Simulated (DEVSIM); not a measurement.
Structure: W/Ta2O5/p-Ge capacitor, at 250 K.

| layer (left to right) | material | thickness (nm) | Na (cm⁻³) |
|---|---|---|---|
| 1 | Ta2O5 | 5.70 | - |
| 2 | Ge | 1600 | 2.8e16 |

Metal gate on the left, work function 4.6 eV. Fixed charge at the semiconductor interface 0 cm⁻² (in units of +e); no interface traps.

This is a model device: material constants are rounded textbook-type values typed into the input, and sizes, dopings and lifetimes were drawn at random. Values at 300 K; Nc and Nv go as T^1.5, mobilities as T to minus their exponent, the gap by Varshni's rule with the affinity fixed.

```tsv
parameter	Ta2O5	Ge
gap (eV)	4.4	0.664
affinity (eV)	3.3	4
permittivity	24	16
Nc (cm⁻³)	-	1.04e19
Nv (cm⁻³)	-	6e18
Varshni α (eV/K)	-	0.000477
Varshni β (K)	-	235
```

Model (solved in DEVSIM): 1D Poisson equation in equilibrium, Boltzmann statistics, complete ionisation; no quantum confinement or tunnelling. Metal contacts follow the ideal Schottky-Mott rule: no Fermi-level pinning, no interface dipoles.

### Question
Tabulate band edges, carrier densities and field at 0.35 V on the gate.

### Answer
Energies count from the Fermi level of the right contact; mesh points crowd at the junctions.

```tsv
x (μm)	Ec (eV)	Ev (eV)	n (cm⁻³)	p (cm⁻³)	field (V/cm)
0.000	0.950	-3.450	< 1e2	< 1e2	28000
0.001031	0.953	-3.447	< 1e2	< 1e2	28000
0.002592	0.957	-3.443	< 1e2	< 1e2	28000
0.004235	0.962	-3.438	< 1e2	< 1e2	28000
0.005700	0.266	-0.417	3.4e13	1.8e10	38000
0.006903	0.271	-0.411	2.7e13	2.3e10	42000
0.009353	0.281	-0.401	1.7e13	3.7e10	41000
0.01655	0.310	-0.372	4.4e12	1.4e11	39000
0.02899	0.357	-0.326	5.1e11	1.2e12	35000
0.05431	0.435	-0.247	1.3e10	4.7e13	27000
0.1059	0.534	-0.149	1.4e8	4.6e15	12000
0.2573	0.573	-0.110	2.2e7	2.8e16	62
0.5190	0.573	-0.110	2.2e7	2.8e16	≈ 0
0.9747	0.573	-0.110	2.2e7	2.8e16	≈ 0
1.362	0.573	-0.110	2.2e7	2.8e16	≈ 0
1.482	0.573	-0.110	2.2e7	2.8e16	≈ 0
1.546	0.573	-0.110	2.2e7	2.8e16	≈ 0
1.577	0.573	-0.110	2.2e7	2.8e16	≈ 0
1.595	0.573	-0.110	2.2e7	2.8e16	≈ 0
1.601	0.573	-0.110	2.2e7	2.8e16	≈ 0
1.604	0.573	-0.110	2.2e7	2.8e16	≈ 0
1.606	0.573	-0.110	2.2e7	2.8e16	≈ 0
```
